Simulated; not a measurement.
**MgO2H2 (P-3m1, No. 164)**

All values below come from r²SCAN+rVV10 (plane waves, PAW).

Numerical settings: plane-wave cutoff 500 eV, 12×12×8 k mesh (along the axes of the cell as run), Fermi–Dirac smearing 0.05 eV, scalar-relativistic PAW data made under PBE.

Cell (relaxed at this level):

MgH2O2 has the trigonal space group P-3m1 (No. 164), Pearson symbol hP5. Lattice parameters: a = b = 3.134 Å, c = 4.611 Å, α = β = 90.00°, γ = 120.00°. Mg on 1a is coordinated by 6 O at 2.086 Å (octahedral). H on 2d sees 1 O at 0.961 Å. O on 2d has 1 H at 0.961 Å and 3 Mg at 2.086 Å (tetrahedral). (Neighbours: up to the widest gap in distance over summed covalent radii, below 1.35, at either atom; cation-cation and far metal-metal contacts left out.)

For MgO2H2 (P-3m1, No. 164), the equilibrium volume per atom is 7.84 Å³/atom and the equilibrium lattice constant a comes out as 3.134 Å. The lattice parameter c comes out as 4.611 Å.

Computed values are for the static lattice.

The result took roughly 110 core-seconds.
